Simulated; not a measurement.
Lattice constant a of rock-salt oxides and chalcogenides of divalent metals: r2SCAN against PBEsol

unnamed code (plane waves, PAW); cells keep the symmetry of their structure type. The program is a plane-wave DFT code; potentials: the later of its two PAW sets. Static lattice, each level relaxed to under 0.1 GPa.

Here x stands for PBEsol a and y for r2SCAN less PBEsol.

| solid | PBEsol a (Å) | r2SCAN less PBEsol (Å) |
|---|---|---|
| MgSe | 5.449 | 0.023 |
| CaSe | 5.868 | 0.067 |
| PbSe | 6.102 | 0.075 |
| BaS | 6.332 | 0.093 |
| TePb | 6.443 | 0.092 |
| SrTe | 6.607 | 0.099 |
| BaTe | 6.942 | ? |

Task: Fit y against x with a straight line, and predict the withheld value at x = 6.942.

Result: With u = x - 6.1, the rows have u = -0.6510, -0.2320, 0.0020, 0.2320, 0.3430, 0.5070. Means: u 0.033500, y 0.0748. About the means, the sum of products is 0.057917 and the sum of squares of u is 0.89942; the slope is their ratio. Least squares gives y = 0.0727 + 0.0644·u. Residuals (row less fit): -0.0078, 0.0092, 0.0022, 0.0054, -0.0028, -0.0064; standard error 0.0075 (degrees of freedom: 4). The slope is 0.0644 with a standard error of 0.0080. At the withheld row, u = 0.8420, so y = 0.0727 + 0.0644 × 0.8420 = 0.1269 Å. The calculation gives 0.122 Å, 0.0049 Å below the prediction (4.9 % of the range of y in the table). The row lies outside the fitted rows, so this is an extrapolation. From the scatter of the fitted rows alone, a prediction at this place has a standard error of 0.0104 Å, so the miss is 0.5 times that.

The rows are a random draw from the solids of this series computed here; series whose standard error about the line passes 12 to 30 % of the range of y, or with no trend, aren't shown in this form.
